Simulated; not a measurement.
## Hypothetical diamond Hf, thickness series

The reference is Hf in the diamond structure (space group Fd-3m, No. 227; a = 6.376 Å; a hypothetical phase, not in the database extracts checked). Axes: x, y, z lie along the cube axes.

Free-standing slabs (2 atom(s) a layer) normal to [110] with 15 Å of vacuum; in-plane cell held at bulk. The atoms were relaxed from the diamond cut. The 4- and 5-layer slabs collapsed into much thinner, denser films that no longer have the diamond structure.

Computed with PBEsol, no spin-orbit coupling.

Notes on the quantities. layer's space group: with vacuum.

| change | layer's space group | shortest interatomic distance | thickness between the outermost nuclei |
|---|---|---|---|
| base | – | 2.761 Å | – |
| 1 layer | Pmma (No. 51) | 2.901 Å | – |
| 2 layers | Pmna (No. 53) | 2.689 Å | 2.42 Å |
| 3 layers | Pmma (No. 51) | 2.671 Å | 5.33 Å |
| 4 layers | Pmna (No. 53) | [?] | 2.48 Å |
| 5 layers | Pmma (No. 51) | [?] | 6.24 Å |

Problem. What belongs in the blanks?

Solution. 
- 4 layers, shortest interatomic distance: 2.742 Å
- 5 layers, shortest interatomic distance: 2.591 Å

Stability against distortions was not tested. All final runs are without spin polarisation. Hf in the hypothetical diamond structure has a high density of states at the Fermi level, so magnetism can't be ruled out there or in the slabs; ordinary hcp Hf is non-magnetic.
